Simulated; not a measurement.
A zone-centre phonon calculation of HgTe (P3_221, 6 atoms in the cell; not the zinc-blende phase that is stable at ambient pressure) with the program.

Method: LDA (PW92), default PAW files made with PBE (plane waves).

```xyz
6
Lattice="4.6489 0.0000 0.0000 -2.3245 4.0261 0.0000 0.0000 0.0000 10.3768" Properties=species:S:1:pos:R:3 pbc="T T T"
Hg     1.6000     2.7712     0.0000
Hg     1.4490     0.0000     6.9179
Hg    -0.7245     1.2549     3.4589
Te     1.1941     2.0683     5.1884
Te     2.2607     0.0000     1.7295
Te    -1.1303     1.9578     8.6473
```

Reference input (self-consistent single point, DFT, LDA (PW92), plane waves, default PAW files made with PBE): basis.ecutwfc = 30.9 Ry; kpoints.mp_grid.grid = 6 6 3; hamiltonian.xc = lda; hamiltonian.pseudopotentials = {kind: paw} (the program's default PAW files); scf.occupations.method = fermi_dirac; scf.occupations.width = 0.0015 Ry. This run's input differs from it in these lines:

```diff
@@ -24,8 +24,9 @@
   occupations:
-    method: fermi_dirac
-    width: 0.0015 Ry
-output:
-  forces: true
-  eigenvalues: true
-  stress: true
+    method: fixed
+  convergence:
+    dr2_threshold: 1.0e-03 eV
+phonons:
+  method: dfpt
+  dielectric: true
+  rigid_motions: translations
```

The program printed (abridged):

```
SCF iter   1: F=—  HF=-61049.224988 eV  |F-HF|=—  |Δ(HF+E_count)|=         —  Δρ=4.15e-3  dr2=1.60e-2  ethr=1.77e-3  ⟨swp⟩=5.0  Hψ=11821  notcnv=0  defer=476
all-band conjugate gradients solve this SCF's bands
preconditioner: auto → Resta (q_TF=auto, 2.474 Å⁻¹)
SCF iter   2: F=—  HF=-61049.220610 eV  |F-HF|=—  |Δ(HF+E_count)|=   4.38e-3  Δρ=2.07e-3  dr2=3.63e-3  ethr=1.48e-5  ⟨swp⟩=3.2  Hψ=7749  notcnv=0  defer=502
   [... lines left out ...]
iter 5 did not close the SCF: its close was put off for the readings that it lacked (scf_convergence_deferred on its scf_iter line)
SCF iter   5: F=-61049.220008 eV  HF=-61049.220007 eV  |F-HF|=2.25e-7  |Δ(HF+E_count)|=   1.12e-6  Δρ=3.67e-5  dr2=2.61e-6  ethr=2.87e-8  ⟨swp⟩=2.1  Hψ=4907  notcnv=0  defer=502
SCF iter   6: F=-61049.220008 eV  HF=-61049.220008 eV  |F-HF|=2.21e-8  |Δ(HF+E_count)|=   5.25e-7  Δρ=7.46e-6  dr2=1.55e-7  ethr=2.41e-9  ⟨swp⟩=16.6  Hψ=33440  notcnv=0
SCF 1 converged in 6 iterations: F = -61049.220008 eV  dr2 = 1.55e-7
DFPT response loops at Γ: preconditioner auto → Resta (q_TF=auto, 2.474 Å⁻¹)  ε∞=9.6 (no band partly filled) …
the run's response loops start from zero, take more passes and end by a threshold …
── the response to a field inside a basis, on 12×12×6 k-points: an SCF that follows is theirs, and a resumed run solves both again ──
── the response to a field inside a basis, on 6×6×4 k-points: an SCF that follows is theirs, and a resumed run solves both again ──
   [... lines left out ...]
Crystal: 6 atoms, lattice volume = 194.223 Å³
WARN: field response: inside a basis, on 6×6×4 points, memory doesn't hold the 12×12×6 that were asked …
WARN: field response: ε∞ stands inside a basis, on 6×6×4 points …
Free energy (F): -61049.220008 eV
Fermi energy:    8.831386 eV
   [... lines left out ...]
         10.98      1             0.7480
         28.06      1             0.0000
         28.98      1             0.0524
   [... 12 lines left out ...]
  optical modes at Γ + LO–TO along q̂ = [0.0000, 0.0000, 1.0000]:
      ω (cm⁻¹)  modes    IR ((D/Å)²/amu)
         18.51      1             0.1912
         28.06      1             0.0000
         28.98      2             0.1048
   [... 7 lines left out ...]
```

The first SCF converged in 6 iterations; the run's two SCFs took 11 in all.  The full log also holds: “iter 4 did not close the SCF: its close was put off for the readings that it lacked (scf_convergence_deferred on its scf_iter line)”. The full log also holds: “iter 5 did not close the SCF: its close was put off for the readings that it lacked (scf_convergence_deferred on its scf_iter line)”.

Summary of the result:
```
Item                                                                                                                                                         Result
----------------------------------------------------------------------------------------  -------------------------------------------------------------------------
Free energy E − TS (on the zero of these files)                                                                                                      -61049.2200 eV
Top of the valence band (on the code's own zero)                                                                                                            8.83 eV
Gap on the k-point mesh                                                                                                                                     0.65 eV
Zone-centre frequencies (cm⁻¹; negative means imaginary)                                  0, 0, 0, 11, 28, 29, 29, 45, 45, 48, 55, 55, 105, 115, 115, 164, 164, 170
ε∞ at this k-point mesh, which may be far from converged in small-gap cells (xx, yy, zz)                                                           13.6, 13.6, 19.2
Born charges at this mesh (mean of the diagonal, e)                                                         Hg 2.22, Hg 2.22, Hg 2.22, Te -2.22, Te -2.22, Te -2.22
```

The starting cell comes from a database of computed structures (which also holds hypothetical and non-ambient phases and stackings), without a prior relaxation at this level. Its lattice was rescaled by up to half a per cent. Spin-orbit coupling is off. The frequencies listed for the zone centre hold no LO-TO term.

Cost on one core of a shared machine: roughly 20 min.

Keys are those of the program.
